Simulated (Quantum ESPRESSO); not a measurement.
## Quick settings and what they miss: Na2S (Fm-3m, 3 atoms in the cell)

Self-consistent single point.

```
Na2S
1.0
    0.00000     3.25955     3.25955
    3.25955     0.00000     3.25955
    3.25955     3.25955     0.00000
Na S
2 1
Direct
  0.25000   0.25000   0.25000
  0.75000   0.75000   0.75000
  0.00000   0.00000   0.00000
```

Method: PBEsol, GBRV 1.5 ultrasoft (PBESOL) pseudopotentials (plane waves; Quantum ESPRESSO).

Base settings: ecutwfc = 40 Ry; ecutrho = 200 Ry; occupations = smearing; smearing = gaussian; degauss = 0.000734986 Ry; potentials = {Na: na_pbesol_v1.5.uspp.F.UPF, S: s_pbesol_v1.4.uspp.F.UPF}; K_POINTS = automatic 7 7 7 0 0 0; conv_thr = 1e-09 Ry.

Tight run (finer mesh or higher cutoff; not a proven limit): ecutwfc: 40 Ry → 56 Ry; ecutrho: 200 Ry → 280 Ry; conv_thr: 1e-09 Ry → 7.3e-11 Ry; K_POINTS: automatic 7 7 7 0 0 0 → automatic 10 10 10 0 0 0. It gave top of the valence band (on the code's own zero) 1.86 eV; gap on the k-point mesh 2.40 eV; pressure -0.12 GPa.

Quick runs, as changes from the base:
- A: the base itself
- B: ecutwfc: 40 Ry → 20 Ry; ecutrho: 200 Ry → 100 Ry; smearing: gaussian → marzari-vanderbilt; degauss: 0.000734986 Ry → 0.019992 Ry; conv_thr: 1e-09 Ry → 7.3e-05 Ry; K_POINTS: automatic 7 7 7 0 0 0 → automatic 4 4 4 0 0 0
- C: ecutwfc: 40 Ry → 32 Ry; ecutrho: 200 Ry → 160 Ry; conv_thr: 1e-09 Ry → 7.3e-06 Ry; pseudopotentials: {Na: na_pbesol_v1.5.uspp.F.UPF, S: s_pbesol_v1.4.uspp.F.UPF} → {Na: na_lda_v1.5.uspp.F.UPF, S: s_lda_v1.4.uspp.F.UPF}; K_POINTS: automatic 7 7 7 0 0 0 → automatic 2 2 2 1 1 1 [LDA (PZ)]
- D: ecutwfc: 40 Ry → 28 Ry; ecutrho: 200 Ry → 140 Ry; degauss: 0.000734986 Ry → 0.0147 Ry; K_POINTS: automatic 7 7 7 0 0 0 → automatic 8 8 8 1 1 1
- E: ecutwfc: 40 Ry → 24 Ry; ecutrho: 200 Ry → 120 Ry; degauss: 0.000734986 Ry → 0.036749 Ry; K_POINTS: automatic 7 7 7 0 0 0 → automatic 3 3 3 1 1 1
- F: ecutwfc: 40 Ry → 28 Ry; ecutrho: 200 Ry → 140 Ry; pseudopotentials: {Na: na_pbesol_v1.5.uspp.F.UPF, S: s_pbesol_v1.4.uspp.F.UPF} → {Na: na_lda_v1.5.uspp.F.UPF, S: s_lda_v1.4.uspp.F.UPF}; K_POINTS: automatic 7 7 7 0 0 0 → automatic 4 4 4 1 1 1 [LDA (PZ)]

Dashes: energy of C, F, another energy zero; gap of C, left out as unsure on this mesh or at this smearing.

Gaps are read on each run's own mesh, which may miss the band edges.

† marks runs with another functional, U, potentials or spin treatment: their distance from the tight run is not a convergence error alone.

The count of work is k-points × plane waves × bands × iterations; it is no time. 

The starting cell comes from a database of computed structures (which also holds hypothetical and non-ambient phases and stackings), without a prior relaxation at this level. Its lattice was rescaled by a random factor within 2.5 % of one.

```
run  energy less tight (meV/atom)  pressure less tight (GPa)  gap on the mesh less tight (eV)  count of work / tight
---  ----------------------------  -------------------------  -------------------------------  ---------------------
A                             1.7                       0.00                            0.000                   0.23
B                          3349.9                    -105.35                           -0.009                  0.019
C†                              –                      -3.67                                –                 0.0091
D                           166.0                      -9.29                            0.149                   0.42
E                           823.9                     -33.92                            0.817                  0.032
F†                              –                     -10.93                            0.400                  0.068
```

Among the runs at the tight run's level, the energy misses run from 1.7 to 3349.9 meV/atom.
